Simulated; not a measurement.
Consider Cs2SnI6 (space group Fm-3m, No. 225; a = 12.033 Å). Axes: x, y, z lie along the cube axes.

All numbers come from Kohn–Sham DFT with the PBE functional, run with PAW and 420 eV plane waves, scalar-relativistic without spin-orbit coupling.

It is then changed as follows: uniaxial strain ε_zz = +5.67 %, all other strain components held at zero, atoms relaxed at fixed cell.

### Question
Predict the stress tensor and what it implies for the stiffness.

### Answer
Stress of the strained cell less that of the base (GPa, compression positive):
```
  -0.22    0.00    0.00
   0.00   -0.22    0.00
   0.00    0.00   -0.46
```

Then −Δσ_ii/ε with ε = 0.0567 gives secant stiffness values (nonlinear terms included at this strain): C33 ≈ 8.2 GPa.

As a check, the harmonic strain energy −½ V₀ Δσ:ε is 4.0 meV/atom; the computed energy rise is 4.1 meV/atom.

Stability against distortions was not tested.
